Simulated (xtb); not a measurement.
xtb 6.7.1, GFN2-xTB: Cu(Cl)(C2H4) (C=C.[Cl][Cu]), 8 atoms. The geometry is a generated start, not checked to be a minimum at this level.

- run flags: --grad
- method: GFN2-xTB
- --acc: 1 (default)
- --etemp (K): 300 (default)
- basis functions: 32
- valence electrons: 30

```xyz
8

Cu     0.6015     1.0296     0.2985
Cl     1.5953     2.7360     0.8029
C     -0.0895    -0.4799    -0.8021
C     -0.5375    -0.5951     0.4871
H     -0.7296    -0.0730    -1.5732
H      0.7509    -1.0638    -1.1495
H     -0.0543    -1.2703     1.1802
H     -1.5369    -0.2835     0.7561
```

Charge 0 and multiplicity 1 are set for this test and not shown to be the ground state.

One run each on 1 thread. Values of broydamp tried: 0.02, 0.05, 0.1, 0.2, 0.4 (default), 0.6, 0.8, 1.

### Question
Predict the course of the SCC iterations along this series.

### Answer
Fewest SCC iterations, within one of each other: 0.4 (default) with 13, 0.6 with 13, 0.8 with 14. The count rises to 21 at 0.02. All converge to one solution.

| broydamp | SCC iterations | end |
|---|---|---|
| 0.02 | 21 | same solution |
| 0.05 | 19 | same solution |
| 0.1 | 17 | same solution |
| 0.2 | 15 | same solution |
| 0.4 (default) | 13 | same solution |
| 0.6 | 13 | same solution |
| 0.8 | 14 | same solution |
| 1 | 16 | same solution |
